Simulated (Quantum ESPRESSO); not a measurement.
# Input and output of a self-consistent single point for AgI (F-43m, 2 atoms in the cell) (Quantum ESPRESSO)

Computed with LDA (PZ), GBRV 1.5 ultrasoft (LDA) pseudopotentials (plane waves; Quantum ESPRESSO).

The input file:

```fortran
&CONTROL
    calculation = 'scf'
    prefix = 'AgI'
    outdir = './out'
    pseudo_dir = './'
    tprnfor = .true.
    tstress = .true.
/
&SYSTEM
    ibrav = 2
    celldm(1) = 12.3511819204
    nat = 2
    ntyp = 2
    ecutwfc = 40
    ecutrho = 320
    occupations = 'fixed'
    nbnd = 17
/
&ELECTRONS
    conv_thr = 1.0d-9
    mixing_beta = 0.4
/
ATOMIC_SPECIES
Ag   107.8682  ag_lda_v1.4.uspp.F.UPF
I    126.9045  i_lda_v1.uspp.F.UPF
ATOMIC_POSITIONS {crystal}
Ag    0.0000000000    0.0000000000    0.0000000000
I     0.7500000000    0.7500000000    0.7500000000
K_POINTS {automatic}
9 9 9  0 0 0
```

The program printed (abridged):

```
     G-vector sticks info
     --------------------
     sticks:   dense  smooth     PW     G-vecs:    dense   smooth      PW
     Sum        1675     847    253                45671    16145    2733

     bravais-lattice index     =            2
     lattice parameter (alat)  =      12.3512  a.u.
     unit-cell volume          =     471.0484 (a.u.)^3
     number of atoms/cell      =            2
     number of atomic types    =            2
     number of electrons       =        26.00
     number of Kohn-Sham states=           17
     kinetic-energy cutoff     =      40.0000  Ry
     charge density cutoff     =     320.0000  Ry
     scf convergence threshold =      1.0E-09
     mixing beta               =       0.4000
     number of iterations used =            8  plain     mixing
     Exchange-correlation= SLA  PZ   NOGX NOGC
                           (   1   1   0   0   0   0   0)

     crystal axes: (cart. coord. in units of alat)
               a(1) = (  -0.500000   0.000000   0.500000 )
               a(2) = (   0.000000   0.500000   0.500000 )
               a(3) = (  -0.500000   0.500000   0.000000 )

     reciprocal axes: (cart. coord. in units 2 pi/alat)
               b(1) = ( -1.000000 -1.000000  1.000000 )
               b(2) = (  1.000000  1.000000  1.000000 )
               b(3) = ( -1.000000  1.000000 -1.000000 )

     ./ag_lda_v1.4.uspp.F.UPF
     Pseudo is Ultrasoft + core correction, Zval = 19.0
     Using radial grid of  887 points,  6 beta functions with:
     Q(r) pseudized with  6 coefficients,  rinner =    1.300   1.300   1.300
                                                       1.300   1.300

     ./i_lda_v1.uspp.F.UPF
     Pseudo is Ultrasoft + core correction, Zval =  7.0
     Using radial grid of  893 points,  6 beta functions with:
     Q(r) pseudized with  8 coefficients,  rinner =    1.500   1.500   1.500
                                                       1.500   1.500

     atomic species   valence    mass     pseudopotential
     Ag               19.00   107.86820     Ag( 1.00)
     I                 7.00   126.90450     I ( 1.00)

     24 Sym. Ops. (no inversion) found

   Cartesian axes

     site n.     atom                  positions (alat units)
         1        Ag     tau(   1) = (   0.0000000   0.0000000   0.0000000  )
         2        I      tau(   2) = (  -0.7500000   0.7500000   0.7500000  )

     number of k points=    35
                       cart. coord. in units 2pi/alat
        k(    1) = (   0.0000000   0.0000000   0.0000000), wk =   0.0027435
        k(    2) = (  -0.1111111   0.1111111  -0.1111111), wk =   0.0219479
        k(    3) = (  -0.2222222   0.2222222  -0.2222222), wk =   0.0219479
   [... 32 lines left out ...]

     Dense  grid:    45671 G-vectors     FFT dimensions: (  50,  50,  50)

     Smooth grid:    16145 G-vectors     FFT dimensions: (  36,  36,  36)

     Initial potential from superposition of free atoms

     starting charge      25.4999, renormalised to      26.0000

     Self-consistent Calculation

     iteration #  1     ecut=    40.00 Ry     beta= 0.40
     Davidson diagonalization with overlap
     ethr =  1.00E-02,  avg # of iterations =  3.8

     total energy              =    -360.07904527 Ry
     estimated scf accuracy    <       0.97546082 Ry

     iteration #  2     ecut=    40.00 Ry     beta= 0.40
     Davidson diagonalization with overlap
     ethr =  3.75E-03,  avg # of iterations =  2.0

     total energy              =    -360.40033952 Ry
     estimated scf accuracy    <       0.14075879 Ry

     iteration #  3     ecut=    40.00 Ry     beta= 0.40
     Davidson diagonalization with overlap
     ethr =  5.41E-04,  avg # of iterations =  2.1

     total energy              =    -360.41731072 Ry
     estimated scf accuracy    <       0.00482852 Ry

   [... 5 blocks of this kind left out ...]

     iteration #  9     ecut=    40.00 Ry     beta= 0.40
     Davidson diagonalization with overlap
     ethr =  3.27E-10,  avg # of iterations =  2.0

     total energy              =    -360.41879263 Ry
     estimated scf accuracy    <          1.6E-09 Ry

     iteration # 10     ecut=    40.00 Ry     beta= 0.40
     Davidson diagonalization with overlap
     ethr =  6.00E-12,  avg # of iterations =  3.9

     End of self-consistent calculation

          k = 0.0000 0.0000 0.0000 (  1989 PWs)   bands (ev):

   -85.3444 -48.9220 -48.9220 -48.9220  -7.7946   0.8774   0.8774   0.8774
     1.9920   1.9920   5.0149   5.0149   5.0149   6.0633  10.6874  10.6874
    10.6874

          k =-0.1111 0.1111-0.1111 (  2016 PWs)   bands (ev):

   -85.3445 -48.9223 -48.9223 -48.9222  -7.7638   0.8560   0.8984   0.8984
     1.9889   1.9889   4.4107   4.9284   4.9284   6.6240  10.4683  10.8254
    10.8254

   [... 33 blocks of this kind left out ...]

     highest occupied, lowest unoccupied level (ev):     5.0149    6.0633

!    total energy              =    -360.41879263 Ry
     estimated scf accuracy    <          2.9E-10 Ry

     The total energy is the sum of the following terms:
     one-electron contribution =    -240.92639099 Ry
     hartree contribution      =     126.01050094 Ry
     xc contribution           =     -76.03665781 Ry
     ewald contribution        =    -169.46624476 Ry

     convergence has been achieved in  10 iterations

     Forces acting on atoms (cartesian axes, Ry/au):

     atom    1 type  1   force =     0.00000000    0.00000000    0.00000000
     atom    2 type  2   force =     0.00000000    0.00000000    0.00000000

     Total force =     0.000000     Total SCF correction =     0.000000

          total   stress  (Ry/bohr**3)                   (kbar)     P=      -33.47
  -0.00022753  -0.00000000  -0.00000000          -33.47       -0.00       -0.00
  -0.00000000  -0.00022753   0.00000000           -0.00      -33.47        0.00
  -0.00000000   0.00000000  -0.00022753           -0.00        0.00      -33.47

   JOB DONE.
```

The run converged in 10 iterations.

The starting cell comes from a database of computed structures (which also holds hypothetical and non-ambient phases and stackings), without a prior relaxation at this level. Its lattice was rescaled by a random factor within 2.5 % of one. Spin-orbit coupling is off. With a pressure of about -3 GPa the cell is away from its equilibrium volume at this level.

Cost on one core of a shared machine: roughly 30 s.
